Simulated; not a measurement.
Take HfO₂ in the fluorite structure (space group Fm-3m, No. 225) as the base.

```yaml
crystal:
  lattice:
    - [0.00000, 2.54878, 2.54878]
    - [2.54878, 0.00000, 2.54878]
    - [2.54878, 2.54878, 0.00000]
  atoms:
    - { symbol: Hf, position: [0.00000, 0.00000, 0.00000] }
    - { symbol: O, position: [0.25000, 0.25000, 0.25000] }
    - { symbol: O, position: [0.75000, 0.75000, 0.75000] }
```

Cartesian axes are those of the cell as printed.

Calculations: unnamed code, PBE, PAW, cutoff 420 eV, scalar-relativistic without spin-orbit coupling.

Base values:

The shortest interatomic distance is 2.207 Å. The electron mass is 1.2 mₑ along k, 0.74 mₑ across (at X).

Perturbation: tensile biaxial strain of 2.00 % in the plane normal to [001], as in epitaxy on a mismatched substrate; the out-of-plane cell vector and the atoms relax.

Problem. Estimate the effect on the out-of-plane strain.

Solution. The out-of-plane strain is -0.65 %.

Problem. Predict the new shortest interatomic distance.

Solution. The shortest interatomic distance rises by 0.025 Å (2.207 Å → 2.232 Å).

Problem. Estimate the effect on the electron mass.

Solution. The electron mass becomes 1.8 mₑ out of plane, 0.63 mₑ in plane (at Γ) (base: 1.2 mₑ along k, 0.74 mₑ across (at X)).

Spin-orbit coupling, missing from the scalar runs, can matter with Hf. The levels and masses belong to the bands next to the band gap. Effective masses come from finite differences of ±0.01 Å⁻¹. Along k means along the line from Γ to the band edge. No phonon test of stability was made. This is not the structure that HfO2 has at room temperature and ambient pressure.
